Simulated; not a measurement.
# Response to strain in NaI

Base system: NaI in the rock salt structure (space group Fm-3m, No. 225).

```
NaI
1.0
    0.00000     3.20105     3.20105
    3.20105     0.00000     3.20105
    3.20105     3.20105     0.00000
Na I
1 1
Direct
  0.00000   0.00000   0.00000
  0.50000   0.50000   0.50000
```

Cartesian axes are those of the cell as printed.

Strains are applied to the cell and any free atomic positions relax; under biaxial strain the out-of-plane vector relaxes too.

Level of theory: PBEsol, PAW, 420 eV (no SOC).

Candidates:
(a) biaxial strain +1.67 %, plane normal [111], relaxed out of plane
(b) biaxial strain −0.83 %, plane normal [111], relaxed out of plane
(c) biaxial strain +0.42 %, plane normal [111], relaxed out of plane
(d) biaxial strain −2.50 %, plane normal [111], relaxed out of plane

Notes on the quantities. in-plane stress: mean in-plane stress (compression positive).

Question: Order them by in-plane stress, lowest first.

Answer: (a) biaxial strain +1.67 %, plane normal [111], relaxed out of plane (-0.4 GPa), (c) biaxial strain +0.42 %, plane normal [111], relaxed out of plane (-0.1 GPa), (b) biaxial strain −0.83 %, plane normal [111], relaxed out of plane (+0.2 GPa), (d) biaxial strain −2.50 %, plane normal [111], relaxed out of plane (+0.7 GPa)

No phonon test of stability was made.
